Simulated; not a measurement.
A stack in vacuum: HfS2 (1×1) on PtSe2 (1×1), started at antiparallel, no shift (PtSe2 octahedral (1T); HfS2 octahedral (1T); facing S atop Se, which symmetry holds and which is mostly a maximum against sliding; layers strained to one cell).

Levels used, each named beside its values: PBE+D3(BJ) (plane waves to 420 eV, PAW); PBE (plane waves to 420 eV, PAW); r2SCAN (plane waves to 500 eV, PAW); PBE+D3(BJ) with spin-orbit coupling (plane waves to 420 eV, PAW); HSE06 (plane waves to 420 eV, PAW). Geometries and values that name no level are of the first. Values not marked SOC have no spin–orbit coupling; PBE gaps are too small against experiment. Its k-point mesh 9×9×1, Fermi–Dirac width 0.01 eV. HSE06 ran on meshes of its own (9×9×1); its edges and gaps are taken over the mesh and over extra points off it, mostly where PBE has its edges. A dipole correction is on.

Q: Predict its spacing, binding, gap and band alignment.

A: The gap between facing atomic planes is 3.48 Å. The step of the vacuum level across the stack (top less bottom) comes out as +0.19 eV. The in-plane strain of HfS2 against the same sheet relaxed alone comes out as +2.5 %, the interaction energy of the frozen layers comes out as -16.8 meV/Å² and the interaction energy without the D3 term at this geometry is +2.9 meV/Å². The interaction energy at r2SCAN, without a dispersion term, at this geometry is +1.0 meV/Å², the r2SCAN gap over the mesh and listed points off it comes out as 1.10 eV and the spacing and interaction energy when relaxed at plain PBE (a flat surface, so the spacing is loose) is 4.4 Å and -0.6 meV/Å². The PBE gap over the mesh and listed points off it is 0.82 eV, indirect (lowest direct gap 1.30 eV) and the valence and conduction edges under the vacuum level of the lower face comes out as 5.66 and 4.84 eV. The HSE06 gap at the same geometry is 1.40 eV, the PBE+SOC gap at the same geometry is 0.64 eV and the valence and conduction offsets, upper less lower, from the shift of the potential inside the sheets is -0.68 and -0.54 eV. The pair of offsets from the separate layers' vacuum levels comes out as -0.85 and -0.71 eV. The alignment is type II (staggered).
